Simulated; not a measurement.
Response to strain in InAs

The parent structure is InAs in the zinc blende structure (space group F-43m, No. 216).

```
CELL_PARAMETERS angstrom
      0.00000     3.09331     3.09331
      3.09331     0.00000     3.09331
      3.09331     3.09331     0.00000
ATOMIC_POSITIONS crystal
  As 0.75000 0.75000 0.75000
  In 0.00000 0.00000 0.00000
```

Cartesian axes are those of the cell as printed.

Strains are applied to the cell and any free atomic positions relax; under biaxial strain the out-of-plane vector relaxes too; under stress the whole cell relaxes.

Method: PBE (PAW; 420 eV plane waves; without spin-orbit coupling), earlier PAW set.

Notes on the quantities. energy relative to the base: free energy F.

```json
[
 {"variant": "base", "energy relative to the base": "0 meV/atom", "space group": "F-43m (No. 216)", "shortest interatomic distance": "2.679 Å"},
 {"variant": "biaxial strain −4.91 %, plane normal [001], relaxed out of plane", "energy relative to the base": "+34 meV/atom", "space group": "I-4m2 (No. 119)", "shortest interatomic distance": "2.639 Å"},
 {"variant": "biaxial strain −0.84 %, plane normal [001], relaxed out of plane", "energy relative to the base": "+0.9 meV/atom", "space group": "I-4m2 (No. 119)", "shortest interatomic distance": "2.672 Å"},
 {"variant": "biaxial strain −2.84 %, plane normal [110], relaxed out of plane", "energy relative to the base": "+15 meV/atom", "space group": "Imm2 (No. 44)", "shortest interatomic distance": "2.634 Å"},
 {"variant": "biaxial strain −2.87 %, plane normal [111], relaxed out of plane", "energy relative to the base": "+17 meV/atom", "space group": "R3m (No. 160)", "shortest interatomic distance": "2.635 Å"},
 {"variant": "uniaxial strain ε_yy = +5.47 %", "energy relative to the base": "+19 meV/atom", "space group": "I-4m2 (No. 119)", "shortest interatomic distance": "2.729 Å"},
 {"variant": "uniaxial strain ε_zz = +2.94 %", "energy relative to the base": "+5.5 meV/atom", "space group": "I-4m2 (No. 119)", "shortest interatomic distance": "2.705 Å"},
 {"variant": "uniaxial stress, 5 GPa compression along x", "energy relative to the base": "+0.293 eV/atom", "space group": "I-4m2 (No. 119)", "shortest interatomic distance": "2.865 Å"},
 {"variant": "uniaxial stress, 5 GPa tension along x", "energy relative to the base": "+42 meV/atom", "space group": "I-4m2 (No. 119)", "shortest interatomic distance": "2.719 Å"},
 {"variant": "uniaxial stress, 8 GPa compression along x", "energy relative to the base": "+0.332 eV/atom", "space group": "I-4m2 (No. 119)", "shortest interatomic distance": "2.858 Å"}
]
```

A case with no gap was solved on a k-mesh chosen for an insulator, which is coarse for it. Beyond what the load breaks, stability against distortions was not tested. The final runs are not spin-polarised. Under uniaxial stress, 5 GPa compression along x and uniaxial stress, 8 GPa compression along x the cell changed shape so far that it is another structure.
